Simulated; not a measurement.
**BAs, response to strain**

The parent structure is BAs in the zinc blende structure (space group F-43m, No. 216; a = 4.768 Å). Axes: x, y, z lie along the cube axes.

Strains are applied to the cell and any free atomic positions relax.

Method: PBEsol (PAW, without spin-orbit coupling).

Notes on the quantities. energy relative to the base: free energy F.

| change | band gap | energy relative to the base | smallest direct gap | gap character |
|---|---|---|---|---|
| base | 1.08 eV | 0 meV/atom | 3.25 eV | – |
| tensor shear ε_xy = +2.00 % | 0.73 eV | +10 meV/atom | 2.78 eV | indirect, Γ → X |
| tensor shear ε_xy = +0.57 % | 1.02 eV | +0.8 meV/atom | 3.12 eV | indirect, Γ → Γ–X (82 % along) |
| tensor shear ε_xy = +0.29 % | 1.05 eV | +0.2 meV/atom | 3.18 eV | indirect, Γ → Γ–X (82 % along) |
| tensor shear ε_xy = +1.14 % | 0.93 eV | +3.3 meV/atom | 2.98 eV | indirect, Γ → k = (0.417, 0.417, 0) in the run's primitive reciprocal basis |
| tensor shear ε_xy = +1.43 % | ___ | ___ | ___ | indirect, Γ → k = (0.417, 0.417, 0) in the run's primitive reciprocal basis |
| tensor shear ε_xy = +1.71 % | 0.82 eV | +7.4 meV/atom | 2.84 eV | indirect, Γ → X |
| tensor shear ε_xy = +0.86 % | 0.98 eV | +1.9 meV/atom | 3.05 eV | indirect, Γ → Γ–X (82 % along) |

What belongs in the blanks?


- tensor shear ε_xy = +1.43 %, band gap: 0.87 eV
- tensor shear ε_xy = +1.43 %, energy relative to the base: +5.2 meV/atom
- tensor shear ε_xy = +1.43 %, smallest direct gap: 2.91 eV

Stability against distortions was not tested. Labels are those of the standard path for the cell's own space group.
